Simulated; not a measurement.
Seebeck coefficient (μV/K, mean over directions) of p-type NaF (Fm-3m) against carrier density, PBEsol, rigid bands run with an electronic-structure code. Computed gap 6.20 eV; densities at which minority carriers matter at this gap, or further valleys turn the trend, are left out. Conductivity mass 6.7 mₑ (harmonic mean over directions), N_v = 1.2e21 cm⁻³ at 300 K.

```csv
hole density,300 K,500 K
1e16 cm⁻³,___,1291
1e17 cm⁻³,1020,1093
1e18 cm⁻³,821,894
3e18 cm⁻³,727,800
1e19 cm⁻³,623,___
3e19 cm⁻³,529,___
1e20 cm⁻³,425,498
3e20 cm⁻³,332,404
1e21 cm⁻³,234,303
```

Question: Complete the blanks.

Answer: 
- 1e16 cm⁻³, 300 K: 1218
- 1e19 cm⁻³, 500 K: 696
- 3e19 cm⁻³, 500 K: 601

Rigid bands with a gap fixed in temperature, one relaxation time for all states, no polarons or phonon drag, and whether or not such doping can be reached. Spin-orbit coupling is left out.
